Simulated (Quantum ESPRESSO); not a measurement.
Worked example: self-consistent single point of Sr2CdAu3 (Cm, 6 atoms in the cell) in Quantum ESPRESSO

Computed with LDA (PZ), GBRV 1.5 ultrasoft (LDA) pseudopotentials (plane waves; Quantum ESPRESSO).

Input:

```fortran
&CONTROL
 calculation = 'scf'
 prefix = 'scf'
 outdir = './tmp/'
 pseudo_dir = './'
 tprnfor = .true.
 tstress = .true.
/
&SYSTEM
 ibrav = 0
 nat = 6
 ntyp = 3
 ecutwfc = 40
 ecutrho = 320
 occupations = 'smearing'
 smearing = 'gauss'
 degauss = 0.0036749
/
&ELECTRONS
 conv_thr = 1e-10
 mixing_beta = 0.7
/
ATOMIC_SPECIES
Sr    87.6200  sr_lda_v1.uspp.F.UPF
Cd   112.4140  cd_lda_v1.uspp.F.UPF
Au   196.9666  au_lda_v1.uspp.F.UPF
ATOMIC_POSITIONS {crystal}
Sr    0.544450000    0.544450000    0.800420000
Sr    0.454260000    0.454260000    0.204990000
Cd    0.165900000    0.165900000    0.601560000
Au    0.841830000    0.841830000    0.390840000
Au    0.832580000    0.832580000    0.792220000
Au    0.160990000    0.160990000    0.209960000
K_POINTS {automatic}
4 4 3  0 0 0
CELL_PARAMETERS {bohr}
  10.595582887    -4.605597047     0.000000000
  10.595582887     4.605597047     0.000000000
  -9.675416655     0.000000000    10.810270893
```

The program printed (abridged):

```
     Message from routine setup:
     using ibrav=0 with symmetry is DISCOURAGED, use correct ibrav instead
     G-vector sticks info
     --------------------
     sticks:   dense  smooth     PW     G-vecs:    dense   smooth      PW
     Sum        2479    1249    369               101973    36077    5815

     bravais-lattice index     =            0
     lattice parameter (alat)  =      11.5533  a.u.
     unit-cell volume          =    1055.0605 (a.u.)^3
     number of atoms/cell      =            6
     number of atomic types    =            3
     number of electrons       =        65.00
     number of Kohn-Sham states=           40
     kinetic-energy cutoff     =      40.0000  Ry
     charge density cutoff     =     320.0000  Ry
     scf convergence threshold =      1.0E-10
     mixing beta               =       0.7000
     number of iterations used =            8  plain     mixing
     Exchange-correlation= SLA  PZ   NOGX NOGC
                           (   1   1   0   0   0   0   0)

     crystal axes: (cart. coord. in units of alat)
               a(1) = (   0.917107  -0.398640   0.000000 )
               a(2) = (   0.917107   0.398640   0.000000 )
               a(3) = (  -0.837462   0.000000   0.935690 )

     reciprocal axes: (cart. coord. in units 2 pi/alat)
               b(1) = (  0.545192 -1.254263  0.487959 )
               b(2) = (  0.545192  1.254263  0.487959 )
               b(3) = ( -0.000000  0.000000  1.068730 )

     ./sr_lda_v1.uspp.F.UPF
     Pseudo is Ultrasoft + core correction, Zval = 10.0
     Using radial grid of  883 points,  6 beta functions with:
     Q(r) pseudized with  6 coefficients,  rinner =    1.400   1.400   1.400
                                                       1.400   1.400

     ./cd_lda_v1.uspp.F.UPF
     Pseudo is Ultrasoft + core correction, Zval = 12.0
     Using radial grid of  889 points,  6 beta functions with:
     Q(r) pseudized with  6 coefficients,  rinner =    1.000   1.000   1.000
                                                       1.000   1.000

     ./au_lda_v1.uspp.F.UPF
     Pseudo is Ultrasoft + core correction, Zval = 11.0
     Using radial grid of  985 points,  7 beta functions with:
     Q(r) pseudized with  6 coefficients,  rinner =    1.900   1.900   1.900
                                                       1.900   1.900   1.900
                                                       1.900

     atomic species   valence    mass     pseudopotential
     Sr               10.00    87.62000     Sr( 1.00)
     Cd               12.00   112.41400     Cd( 1.00)
     Au               11.00   196.96660     Au( 1.00)

      2 Sym. Ops. (no inversion) found

   Cartesian axes

     site n.     atom                  positions (alat units)
         1        Sr     tau(   1) = (   0.3283170   0.0000000   0.7489448  )
         2        Sr     tau(   2) = (   0.6615391   0.0000000   0.1918071  )
         3        Cd     tau(   3) = (  -0.1994873   0.0000000   0.5628736  )
         4        Au     tau(   4) = (   1.2167834   0.0000000   0.3657050  )
         5        Au     tau(   5) = (   0.8636765   0.0000000   0.7412722  )
         6        Au     tau(   6) = (   0.1194567   0.0000000   0.1964574  )

     number of k points=    17  Gaussian smearing, width (Ry)=  0.0037
                       cart. coord. in units 2pi/alat
        k(    1) = (   0.0000000   0.0000000   0.0000000), wk =   0.0416667
        k(    2) = (   0.0000000   0.0000000   0.3562434), wk =   0.0833333
        k(    3) = (   0.1362981   0.3135659   0.1219896), wk =   0.1666667
   [... 14 lines left out ...]

     Dense  grid:   101973 G-vectors     FFT dimensions: (  72,  72,  90)

     Smooth grid:    36077 G-vectors     FFT dimensions: (  48,  48,  60)

     Initial potential from superposition of free atoms

     starting charge      64.4456, renormalised to      65.0000

     negative rho (up, down):  1.479E-01 0.000E+00

     Self-consistent Calculation

     iteration #  1     ecut=    40.00 Ry     beta= 0.70
     Davidson diagonalization with overlap
     ethr =  1.00E-02,  avg # of iterations =  2.0

     negative rho (up, down):  1.494E-01 0.000E+00

     total energy              =    -599.45918607 Ry
     estimated scf accuracy    <       0.87417235 Ry

     iteration #  2     ecut=    40.00 Ry     beta= 0.70
     Davidson diagonalization with overlap
     ethr =  1.34E-03,  avg # of iterations =  3.0

     negative rho (up, down):  1.496E-01 0.000E+00

     total energy              =    -599.65001931 Ry
     estimated scf accuracy    <       1.76559124 Ry

     iteration #  3     ecut=    40.00 Ry     beta= 0.70
     Davidson diagonalization with overlap
     ethr =  1.34E-03,  avg # of iterations =  2.0

     negative rho (up, down):  1.510E-01 0.000E+00

     total energy              =    -599.93747714 Ry
     estimated scf accuracy    <       0.02922874 Ry

   [... 10 blocks of this kind left out ...]

     iteration # 14     ecut=    40.00 Ry     beta= 0.70
     Davidson diagonalization with overlap
     ethr =  1.09E-12,  avg # of iterations =  3.4

     negative rho (up, down):  1.520E-01 0.000E+00

     total energy              =    -599.95340729 Ry
     estimated scf accuracy    <          1.3E-10 Ry

     iteration # 15     ecut=    40.00 Ry     beta= 0.70
     Davidson diagonalization with overlap
     ethr =  2.02E-13,  avg # of iterations =  3.5

     negative rho (up, down):  1.520E-01 0.000E+00

     End of self-consistent calculation

          k = 0.0000 0.0000 0.0000 (  4529 PWs)   bands (ev):

   -25.5809 -25.5578  -7.7905  -7.6804  -7.6152  -7.6056  -7.6047  -7.5345
     1.1745   1.2054   1.2273   1.2841   1.3117   2.7321   4.6836   5.0168
     5.1506   5.1994   5.3430   5.3548   5.5147   5.5273   5.9028   5.9408
     6.0630   6.3259   6.5386   6.7082   6.7765   7.6492   8.2526  10.0501
    10.1695  10.3173  10.8025  11.2293  11.8627  12.3076  13.9535  14.4575

          k = 0.0000 0.0000 0.3562 (  4518 PWs)   bands (ev):

   -25.5764 -25.5622  -7.7409  -7.6895  -7.6235  -7.6191  -7.5946  -7.5774
     1.1671   1.2094   1.2179   1.2882   1.3094   3.2764   4.4152   4.9200
     5.0299   5.1996   5.3361   5.3389   5.5648   5.7101   5.7654   5.9235
     5.9679   6.3596   6.5229   6.6148   6.6409   6.8489   8.7691   9.7428
    10.4718  10.4865  11.4398  11.8482  11.9124  13.0401  13.3543  13.9828

   [... 15 blocks of this kind left out ...]

     the Fermi energy is    10.0113 ev

!    total energy              =    -599.95340729 Ry
     estimated scf accuracy    <          5.9E-12 Ry
     smearing contrib. (-TS)   =      -0.00044384 Ry
     internal energy E=F+TS    =    -599.95296345 Ry

     The total energy is F=E-TS. E is the sum of the following terms:
     one-electron contribution =     -67.89929981 Ry
     hartree contribution      =      86.39980179 Ry
     xc contribution           =    -261.38037360 Ry
     ewald contribution        =    -357.07309183 Ry

     convergence has been achieved in  15 iterations

     negative rho (up, down):  1.520E-01 0.000E+00

     Forces acting on atoms (cartesian axes, Ry/au):

     atom    1 type  1   force =    -0.00229145    0.00000000   -0.00214452
     atom    2 type  1   force =     0.00246995    0.00000000    0.00361086
     atom    3 type  2   force =    -0.00090141    0.00000000   -0.00293010
     atom    4 type  3   force =    -0.00149423    0.00000000    0.00002128
     atom    5 type  3   force =     0.00196412    0.00000000   -0.00045961
     atom    6 type  3   force =     0.00025302    0.00000000    0.00190209

     Total force =     0.006955     Total SCF correction =     0.000008

     negative rho (up, down):  1.520E-01 0.000E+00
          total   stress  (Ry/bohr**3)                   (kbar)     P=      -57.38
  -0.00032083   0.00000000  -0.00006285          -47.20        0.00       -9.25
  -0.00000000  -0.00047237   0.00000000           -0.00      -69.49        0.00
  -0.00006285   0.00000000  -0.00037697           -9.25        0.00      -55.45

   JOB DONE.
```

The run converged in 15 iterations.

The starting cell comes from a database of computed structures (which also holds hypothetical and non-ambient phases and stackings), without a prior relaxation at this level. Its lattice was rescaled by a random factor within 2.5 % of one. With a pressure of about -6 GPa the cell is away from its equilibrium volume at this level.

Cost on one core of a shared machine: roughly 2 min.
